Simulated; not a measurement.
# Pd-slab (3×3) on MoS2 (√7×√7), started at antiparallel, shifted by (2/3,1/3) (MoS2 trigonal-prismatic (1H); with S of the lower layer towards Pd of the upper; layers strained to one cell); the local minimum reached from a spacing of 2.1 Å, and another start can end elsewhere

These are PBE+D3(BJ) (plane waves to 420 eV, PAW) values and carry that method's errors. No spin–orbit coupling; the runs are not spin-polarised. Its k-point mesh 5×5×1, Fermi–Dirac width 0.05 eV. A dipole correction is on. The cell was fixed, and the upper two Pd layers could relax only in height.

- height difference between the topmost S atom and the lowest Pd atom: 2.10 Å
- step of the vacuum level across the stack (top less bottom): +0.23 eV
- in-plane strain of Pd-slab against the same thin slab relaxed alone: +2.9 %
- interaction energy of the frozen layers: -112.1 meV/Å²
- interaction energy without the D3 term at this geometry: -34.2 meV/Å²
- work functions of the lower and upper faces: 5.01 and 5.25 eV
- estimate of the barrier from a rigid shift of the sheet's edges: withheld, since binding this strong or this close can mix the sheet's bands with the metal's
- work function of the free Pd-slab face: 5.28 eV
- electron barrier by the Schottky–Mott rule, from the layers frozen as in the stack: 1.17 eV

```
CELL_PARAMETERS angstrom
      8.34465     0.00000     0.00000
     -4.17233     7.22668     0.00000
      0.00000     0.00000    30.75800
ATOMIC_POSITIONS crystal
  S  0.24039 0.04885 0.30625
  S  0.38223 0.47706 0.30649
  S  0.52294 0.90518 0.30649
  S  0.66667 0.33333 0.30721
  S  0.80846 0.75961 0.30625
  S  0.95115 0.19154 0.30625
  S  0.09482 0.61777 0.30649
  Mo 0.18990 0.23860 0.35685
  Mo 0.33333 0.66667 0.35723
  Mo 0.47693 0.09566 0.35785
  Mo 0.61873 0.52307 0.35785
  Mo 0.76140 0.95130 0.35685
  Mo 0.90434 0.38127 0.35785
  Mo 0.04870 0.81010 0.35685
  S  0.23711 0.05027 0.40780
  S  0.37606 0.47456 0.40935
  S  0.52544 0.90150 0.40935
  S  0.66667 0.33333 0.41089
  S  0.81316 0.76289 0.40780
  S  0.94973 0.18684 0.40780
  S  0.09850 0.62394 0.40935
  Pd 0.22228 0.10447 0.48056
  Pd 0.22800 0.44567 0.47997
  Pd 0.21767 0.77200 0.47997
  Pd 0.55844 0.11098 0.47918
  Pd 0.55254 0.44156 0.47918
  Pd 0.55433 0.78233 0.47997
  Pd 0.89553 0.11781 0.48056
  Pd 0.88902 0.44746 0.47918
  Pd 0.88219 0.77772 0.48056
  Pd 0.10747 0.88550 0.55374
  Pd 0.11450 0.22197 0.55374
  Pd 0.10995 0.55196 0.55301
  Pd 0.44202 0.89005 0.55301
  Pd 0.44507 0.22173 0.55359
  Pd 0.44804 0.55798 0.55301
  Pd 0.77803 0.89253 0.55374
  Pd 0.77827 0.22334 0.55359
  Pd 0.77666 0.55493 0.55359
  Pd 0.00000 0.00000 0.62625
  Pd 0.00000 0.33333 0.62574
  Pd 0.00000 0.66667 0.62574
  Pd 0.33333 0.00000 0.62574
  Pd 0.33333 0.33333 0.62574
  Pd 0.33333 0.66667 0.62491
  Pd 0.66667 0.00000 0.62574
  Pd 0.66667 0.33333 0.62598
  Pd 0.66667 0.66667 0.62574
  Pd 0.22222 0.11111 0.69935
  Pd 0.22222 0.44444 0.69870
  Pd 0.22222 0.77778 0.69870
  Pd 0.55556 0.11111 0.69921
  Pd 0.55556 0.44444 0.69921
  Pd 0.55556 0.77778 0.69870
  Pd 0.88889 0.11111 0.69935
  Pd 0.88889 0.44444 0.69921
  Pd 0.88889 0.77778 0.69935
```
